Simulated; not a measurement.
InP: point defects

Start from a 16-atom supercell of InP in the wurtzite structure (space group P6_3mc, No. 186; a = 4.207 Å, c = 6.903 Å; a model cell, its experimental status unchecked) at its relaxed geometry.

One neutral defect a cell, atoms relaxed at fixed cell.

Level of theory: Kohn–Sham DFT with the PBE functional, run with PAW and 420 eV plane waves, no spin-orbit coupling, earlier PAW set.

```csv
case,pressure,largest displacement of a host atom from its site in the perfect cell
perfect supercell,0.0 GPa,–
P on a In site (antisite),-1.2 GPa,0.17 Å
N on a P site,-3.3 GPa,0.39 Å
"Hg on a P site, symmetric start",2.5 GPa,0.23 Å
Al on a In site,-1.8 GPa,0.16 Å
"In on a P site (antisite), symmetric start",2.7 GPa,0.21 Å
```

Other magnetic orders, which the real material may have, were not ruled out. The cell is small, so the values are those of an ordered compound at a high defect concentration; dilute-limit values will differ. A case with no gap was solved on a k-mesh chosen for an insulator, which is coarse for it. Defects with a symmetric start kept the site's symmetry and may sit on a saddle; the others started slightly shaken. Seeded moments were not kept for P on a In site (antisite), N on a P site, Hg on a P site and Al on a In site and more. This is not the structure that InP has at room temperature and ambient pressure.
